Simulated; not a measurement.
Density of states of FeGe (P6/mmm) near the Fermi level, PBEsol, rigid bands run with an electronic-structure code.

(E − E_F (eV), states/eV/cell): (-1.95, 4.91); (-1.85, 5.48); (-1.75, 5.44); (-1.65, 6.01); (-1.55, 6.18); (-1.45, 5.91); (-1.35, 7.25); (-1.25, 8.93); (-1.15, 12.0); (-1.05, 7.16); (-0.95, 5.53); (-0.85, 3.71); (-0.75, 2.55); (-0.65, 3.53); (-0.55, 3.36); (-0.45, 3.22); (-0.35, 3.28); (-0.25, 3.42); (-0.15, 3.58); (-0.05, 4.13); (0.05, 4.91); (0.15, 5.88); (0.25, 7.49); (0.35, 10.6); (0.45, 8.31); (0.55, 5.93); (0.65, 5.17); (0.75, 3.60); (0.85, 3.50); (0.95, 3.22); (1.05, 2.65); (1.15, 2.39); (1.25, 2.42); (1.35, 2.92); (1.45, 5.00); (1.55, 4.42); (1.65, 4.40); (1.75, 2.80); (1.85, 2.33)

Question: With 6 atoms a cell, what bare Sommerfeld coefficient γ = (π²/3) k_B² N(E_F) follows?

Answer: N(E_F) ≈ 4.5 states/eV a cell at 300 K, so γ ≈ 1.78 mJ/(mol of atoms·K²), before many-body enhancement (phonons, spin fluctuations, correlation).

Question: How far does the Fermi level move in a rigid band for 0.1 electron a cell added or removed?

Answer: 22 meV and -22 meV.

A metal at this level (no band gap); rigid bands, thermally averaged at 300 K, both spins. Ferromagnetic order is imposed, at its 0 K moment. Real hexagonal FeGe is an antiferromagnet, whose ferromagnetic kagome layers alternate in direction along c, so these values belong to the ferromagnetic model and not to its ground state. Spin-orbit coupling is left out. Geometry: cell and atoms relaxed with PBEsol.

Structure: FeGe (P6/mmm), the known kagome phase of CoSn type.
